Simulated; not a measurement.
**A computed series for Li2S: response to strain**

Base system: Li₂S in the anti-fluorite structure (space group Fm-3m, No. 225; a = 5.6549 Å).

Strains are applied to the cell and any free atomic positions relax.

Calculations: PBEsol (PAW, no SOC).

Notes on the quantities. energy relative to the base: free energy F.

| change | band gap | energy relative to the base | pressure |
|---|---|---|---|
| base | 3.20 eV | 0 meV/atom | 0.00 GPa |
| isotropic strain −3.00 % | 3.12 eV | +18 meV/atom | 4.59 GPa |
| isotropic strain −2.50 % | 3.14 eV | +12 meV/atom | 3.70 GPa |
| isotropic strain −2.00 % | 3.15 eV | +7.6 meV/atom | 2.87 GPa |
| isotropic strain −0.50 % | 3.19 eV | +0.5 meV/atom | 0.65 GPa |
| isotropic strain +0.50 % | 3.21 eV | +0.4 meV/atom | -0.61 GPa |
| isotropic strain +1.00 % | 3.23 eV | +1.7 meV/atom | -1.18 GPa |
| isotropic strain +1.50 % | 3.23 eV | +3.8 meV/atom | -1.72 GPa |
| isotropic strain +2.50 % | 3.25 eV | +10 meV/atom | -2.70 GPa |
| isotropic strain +3.00 % | 3.26 eV | +15 meV/atom | -3.14 GPa |

No phonon test of stability was made.
